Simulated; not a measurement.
## A computed series for ZnS: response to strain

Consider ZnS in the wurtzite structure (space group P6_3mc, No. 186; a = 3.782 Å, c = 6.208 Å). Axes: x lies along a and z along c of the hexagonal cell.

Strains are applied to the cell and any free atomic positions relax.

All numbers come from an electronic-structure code, PBEsol, PAW, cutoff 420 eV, spin-orbit coupling left out.

Candidates:
(a) uniaxial strain ε_zz = −1.80 %
(b) uniaxial strain ε_zz = −0.60 %
(c) uniaxial strain ε_zz = −3.00 %
(d) uniaxial strain ε_zz = −1.20 %
(e) uniaxial strain ε_zz = −2.40 %

Notes on the quantities. energy relative to the base: free energy F.

Task: Order them by energy relative to the base, highest first.

Result: (c) uniaxial strain ε_zz = −3.00 % (+8.4 meV/atom), (e) uniaxial strain ε_zz = −2.40 % (+5.3 meV/atom), (a) uniaxial strain ε_zz = −1.80 % (+3.0 meV/atom), (d) uniaxial strain ε_zz = −1.20 % (+1.3 meV/atom), (b) uniaxial strain ε_zz = −0.60 % (+0.3 meV/atom)

Whether these cells are dynamically stable was not tested.
